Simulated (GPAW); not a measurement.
## GPAW on Si2PrPt2 (I4/mmm, 5 atoms in the cell)

The first run did not converge. Several remedies were tried. Method: DFT LDA (Perdew-Wang 92), plane waves, GPAW PAW datasets LDA (gpaw-data 1.0.1).

The input file:

```python
from ase import Atoms
from ase.units import GPa
from gpaw import GPAW

atoms = Atoms(['Si', 'Si', 'Pr', 'Pt', 'Pt'],
              cell=[[-2.103758, 2.103758, 4.849750],
                    [2.103758, -2.103758, 4.849750],
                    [2.103758, 2.103758, -4.849750]],
              scaled_positions=[[0.375000, 0.375000, 0.000000],
                                [0.625000, 0.625000, 0.000000],
                                [0.000000, 0.000000, 0.000000],
                                [0.750000, 0.250000, 0.500000],
                                [0.250000, 0.750000, 0.500000]],
              pbc=True)

atoms.set_initial_magnetic_moments([0.0, 0.0, 2.0, 0.0, 0.0])

calc = GPAW(spinpol=True,
            mode={'name': 'pw', 'ecut': 850},
            xc='LDA',
            kpts={'size': (4, 4, 4), 'gamma': True},
            occupations={'name': 'methfessel-paxton', 'width': 0.272, 'order': 1},
            nbands=-11,
            convergence={'forces': 0.001},
            symmetry={'symmorphic': False, 'tolerance': 0.0005},
            maxiter=120)

atoms.calc = calc

energy = atoms.get_potential_energy()
print('Energy (eV):', round(energy, 6))
forces = atoms.get_forces()
print('Forces (eV/Ang):')
print(forces.round(5))
stress = atoms.get_stress()
print('Stress (GPa, Voigt):', (stress / GPa).round(4))
```

The program printed (abridged):

```
     iter     time        total  log10-change:         magmom
                         energy   eigst   dens  force
iter:   1 --:--:--   -50.600970                          +2.0011
iter:   2 --:--:--   -46.064656   -0.77  -1.16           +0.6671
iter:   3 --:--:--   -40.171176   -0.34  -1.18           +0.0154
iter:   4 --:--:--   -48.603199   -0.59  -1.22           +0.2022
iter:   5 --:--:--   -52.567175   -0.40  -1.20           +0.1403
   [... 27 lines left out ...]
iter:  33 --:--:--   -38.090427   -3.49  -1.84           +0.0017
iter:  34 --:--:--   -38.118148   -2.33  -1.85           -0.0002
iter:  35 --:--:--   -38.033784   -3.24  -1.86           +0.0001
iter:  36 --:--:--   -38.025781   -3.38  -2.20           +0.0001
   [... lines left out ...]
iter: 119 --:--:--   -38.035650c  -6.28  -3.60           -0.0116
iter: 120 --:--:--   -38.036020c  -5.79  -3.59           +0.0009

Did not converge!

Here are some tips:

1) Make sure the geometry and spin-state is physically sound.
2) Use less aggressive density mixing.
3) Solve the eigenvalue problem more accurately at each scf-step.
4) Use a smoother distribution function for the occupation numbers.
5) Try adding more empty states.
6) Use enough k-points.
7) Don't let your structure optimization algorithm take too large steps.
8) Solve the Poisson equation more accurately.
9) Better initial guess for the wave functions.

See details here:

    https://gpaw.readthedocs.io/documentation/convergence.html
Traceback (most recent call last):
   [... frames left out ...]
gpaw.KohnShamConvergenceError: Did not converge!  See text output for help.
```

Question: Which changes of the SCF settings fix it?

Answer: Several could match; the one computed here: Convergence came with: mixer.method: default → difference; mixer.beta_m: default → 0.2; mixer.nmaxold_m: default → 3. The run converged to a non-magnetic solution: the Pr moment fell from the starting 2.0 μB to 0.005 μB, although Pr³⁺ (4f²) normally carries a local moment. These runs do not show that this is the lowest state.

| change | ending | iterations | energy (eV/atom) | net moment (μB/atom) |
|---|---|---|---|---|
| mixer.method: default → difference; mixer.beta_m: default → 0.2; mixer.nmaxold_m: default → 3 | converged | 53 | -7.6065 | 0.00 |
| mixer.beta: default → 0.02 | not converged | 120 | – | – |

The starting cell comes from a database of published, mostly measured structures (it also holds non-ambient and calculated ones), without a prior relaxation at this level. Its lattice was rescaled by a random factor within 2.5 % of one.
